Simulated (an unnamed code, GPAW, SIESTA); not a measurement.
In (I4/mmm, 1 atom in the cell) computed with different codes at matched settings

Relaxation of cell and atoms.

```
CELL_PARAMETERS angstrom
     -1.62500     1.62500     2.47500
      1.62500    -1.62500     2.47500
      1.62500     1.62500    -2.47500
ATOMIC_POSITIONS crystal
  In 0.00000 0.00000 0.00000
```

Shared settings, as the unnamed code writes them: kpoints.mp_grid.grid = 15 15 15; scf.occupations.method = fermi_dirac; scf.occupations.width = 0.1 eV. Potentials and cutoffs stand in the table.

| code | model | final volume (Å³/atom) | cutoff |
|---|---|---|---|
| unnamed code | PBE, default PAW files | 27.52 | 420 eV |
| SIESTA | GGA PBE, numerical atomic orbitals DZP, PseudoDojo PBE standard norm-conserving potentials (rewritten from UPF to PSML) | 26.97 | grid 300 Ry |
| GPAW | PBE, GPAW PAW datasets PBE (gpaw-data 1.0.1) | 27.20 | 600 eV |

The spread over the programs that give each value: final volume within 0.55 Å³/atom.

The final cells differ in shape as well, so this spread isn't one between equal structures. From the same start, c/a falls in the unnamed code, hardly changes in GPAW and rises in SIESTA, whose cell also shears slightly away from tetragonal. GPAW's run met its loose force threshold (0.05 eV/Å) after 2 steps, with stresses of about 0.1 GPa and opposite signs left along a and c, so its c/a isn't fully relaxed.

SIESTA uses small atom-centred bases, whose incompleteness enters pressures, forces and empty levels differently from a plane-wave cutoff. The programs treat the finite-basis stress differently while the cell relaxes: the unnamed code adds an estimate of it.

The starting cell has typed, rounded lattice constants, without a prior relaxation at this level.

Keys are those of the unnamed code.
